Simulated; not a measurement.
A 121-atom cell of F interstitial in corundum, charge −1, off equilibrium (a step of a relaxation). The numbers are results of PBE, PAW (plane waves to 420 eV), not measurements. 2×2×2 Γ-centred k-points, no spin polarisation. The relaxation began from host sites, with small random moves. Other starts of this defect can end lower.

```
121
Lattice="9.618 0.000 0.000 -4.809 8.329 0.000 0.000 0.000 13.125" Properties=species:S:1:pos:R:3 pbc="T T T"
Al     0.020     0.019     1.887
Al    -0.002    -0.004     4.614
Al     0.003     0.004     8.511
Al    -0.006    -0.059    11.174
Al    -0.014     2.721     0.265
Al     0.004     2.774     4.121
Al    -0.005     2.769     6.806
Al     0.019     2.720    10.700
Al     2.384     1.338     2.461
Al     2.412     1.392     6.313
Al     2.396     1.388     8.998
Al     2.402     1.360    12.931
O     -0.733     1.273     3.221
O     -1.673     2.895     9.839
O     -0.695     1.458    12.034
O     -1.465     2.772     5.466
O      1.519     0.021     3.249
O      0.690     1.298     9.875
O      0.742     1.503     5.462
O     -0.771     4.030    12.076
O      1.673     0.111     7.649
O      0.894     1.428     1.069
O      1.454     2.740    12.075
O      0.743     4.050     5.463
O      3.128     0.141     1.042
O      1.666     2.672     7.659
O      3.329     0.004     9.840
O      1.668     2.891     3.290
O      3.878     1.380     7.654
O      3.195     2.639     1.102
Al    -2.412     4.164     1.937
Al    -2.408     4.173     4.621
Al    -2.401     4.173     8.503
Al    -2.402     4.171    11.191
Al    -2.406     7.000     0.258
Al    -2.411     6.946     4.126
Al    -2.400     6.949     6.809
Al    -2.410     6.894    10.654
Al    -0.007     5.550     2.439
Al    -0.003     5.553     6.324
Al     0.005     5.545     8.997
Al    -0.006     5.559    12.880
O     -3.143     5.445     3.274
O     -4.099     7.043     9.897
O     -3.160     5.686    11.978
O     -3.879     6.946     5.476
O     -0.928     4.170     3.275
O     -1.660     5.435     9.843
O     -1.666     5.659     5.474
O     -3.186     8.215    12.071
O     -0.740     4.271     7.661
O     -1.464     5.554     1.091
O     -0.928     6.936    12.024
O     -1.665     8.219     5.461
O      0.739     4.275     1.086
O     -0.743     6.830     7.662
O      0.932     4.172     9.839
O     -0.734     7.047     3.276
O      1.469     5.551     7.648
O      0.743     6.832     1.089
Al     4.809     0.009     1.942
Al     4.804    -0.002     4.614
Al     4.816     0.001     8.509
Al     4.808    -0.003    11.193
Al     4.806     2.779     0.238
Al     4.809     2.783     4.135
Al     4.805     2.773     6.817
Al     4.808     2.782    10.697
Al     7.256     1.415     2.402
Al     7.210     1.388     6.307
Al     7.207     1.389     9.003
Al     7.225     1.368    12.934
O      4.074     1.272     3.273
O      3.149     2.889     9.841
O      4.081     1.503    12.030
O      3.333     2.769     5.464
O      6.288     0.005     3.279
O      5.552     1.269     9.846
O      5.544     1.506     5.461
O      4.078     4.053    12.038
O      6.480     0.105     7.653
O      5.741     1.389     1.103
O      6.283     2.768    12.029
O      5.550     4.052     5.476
O      7.911     0.151     1.119
O      6.474     2.658     7.663
O      8.095    -0.009     9.876
O      6.479     2.898     3.284
O      8.689     1.392     7.663
O      8.005     2.668     1.115
Al     2.411     4.164     1.947
Al     2.401     4.173     4.623
Al     2.398     4.170     8.507
Al     2.404     4.173    11.182
Al     2.430     6.889     0.231
Al     2.397     6.937     4.131
Al     2.403     6.932     6.812
Al     2.357     6.924    10.724
Al     4.809     5.539     2.493
Al     4.800     5.555     6.315
Al     4.801     5.553     9.001
Al     4.846     5.527    12.839
O      1.673     5.447     3.282
O      0.745     7.056     9.842
O      1.672     5.662    12.024
O      0.934     6.932     5.468
O      3.878     4.157     3.276
O      3.140     5.447     9.849
O      3.145     5.658     5.470
O      1.644     8.161    12.034
O      4.080     4.278     7.652
O      3.386     5.555     1.127
O      3.885     6.992    12.062
O      3.136     8.223     5.471
O      5.548     4.273     1.101
O      4.070     6.823     7.649
O      5.744     4.157     9.840
O      4.122     7.083     3.296
O      6.280     5.562     7.656
O      5.544     6.879     1.125
F      0.236     0.324     0.015
```

Task: Which atoms (counted from 1) feel the largest forces, and how much energy is released by the end of this relaxation?

Result: 
```csv
atom,Fx,Fy,Fz,size (eV/Å)
O22,7.16,8.30,9.79,14.70
F121,-6.65,-8.92,-0.74,11.15
O50,7.29,-2.44,-5.37,9.37
O15,-4.73,5.41,-4.30,8.38
O120,1.24,-3.78,1.02,4.11
O113,-1.54,-2.93,-0.68,3.38
```
Relaxation lowers the energy by 7.67 eV.
